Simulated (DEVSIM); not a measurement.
System: abrupt In0.49Ga0.51P p-n junction, at 300 K.

| layer (left to right) | material | thickness (μm) | Nd (cm⁻³) | Na (cm⁻³) | τn (s) | τp (s) |
|---|---|---|---|---|---|---|
| 1 | In0.49Ga0.51P | 0.370 | - | 2.7e15 | 3.3e-10 | 3.3e-10 |
| 2 | In0.49Ga0.51P | 0.470 | 1.7e15 | - | 3.3e-10 | 3.3e-10 |

Left contact: ohmic. Right contact: ohmic. Voltage is applied to the left contact. Recombination: SRH at mid-gap, radiative. Mobility is μmin + (μ − μmin)/(1 + (N/Nref)^α).

The device is made up for the run: typed textbook-type constants, with dimensions and the other settings drawn at random. Values at 300 K.

```
parameter      In0.49Ga0.51P
-------------  -------------
gap (eV)                1.89
affinity (eV)              4
permittivity            11.8
Nc (cm⁻³)               9e17
Nv (cm⁻³)             1.3e19
μn (cm²/Vs)             1500
μp (cm²/Vs)               80
μn,min                   400
μp,min                    15
Nref,n                  2e16
Nref,p                1.5e17
αn                       0.7
αp                       0.8
B (cm³/s)              1e-10
```

DEVSIM, 1D drift-diffusion, Boltzmann statistics, complete ionisation; no tunnelling, impact ionisation, image-force lowering or self-heating.

The minority lifetime in layer 1 was swept, all else fixed.

```csv
minority lifetime in layer 1 (s),dark forward voltage at 100 A/cm² (V),dark forward voltage at 1 A/cm² (V)
9.9e-12,1.505,1.311
3.3e-11,1.503,1.327
9.9e-11,1.501,(withheld)
3.3e-10,1.500,1.342
9.9e-10,1.499,1.344
3.3e-9,1.499,1.344
9.9e-9,1.499,1.345
```

**Question.** Complete the blanks.

**Answer.** 
- 9.9e-11, dark forward voltage at 1 A/cm² (V): 1.336
